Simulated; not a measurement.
Band offset of GaP/BeTe (110) on BeTe by the potential line-up, from a (110) superlattice of 7 layers of GaP and 5 of BeTe (both in the zinc blende type), in-plane lattice that of BeTe, to which GaP is stretched, in its bulk run too; the cell holds Ga7P7Be5Te5. Offsets are the edge of BeTe less that of GaP.

Levels used, each named beside its values: PBE (plane waves to 420 eV, PAW); HSE06 (plane waves to 420 eV, PAW). Geometries and values that name no level are of the first. Spin–orbit coupling is left out; with elements this heavy it can move edges by tenths of an eV. Its k-point mesh 6×4×1, Fermi–Dirac width 0.01 eV. HSE06 ran on meshes of its own (5×4×5); its edges and gaps are taken over the mesh and over extra points off it, mostly where PBE has its edges.

```tsv
quantity (eV)	GaP	BeTe
valence edge over the bulk's mean potential (HSE06)	2.728	0.481
conduction edge over the same (HSE06)	4.620	3.182
```

In the superlattice the mean electrostatic potential energy in BeTe lies +2.162 eV against that in GaP (PBE).

Question: Work out the offsets and the type of alignment.

Answer: Valence: 0.481 − (2.728) + (+2.162) = -0.08 eV. Conduction: 3.182 − (4.620) + (+2.162) = +0.72 eV. Without spin–orbit coupling the junction comes out as type I (straddling). The valence offset is smaller than the shift this coupling can bring, though, and the coupling raises the valence edge of the telluride most, so the true type may be II (staggered).
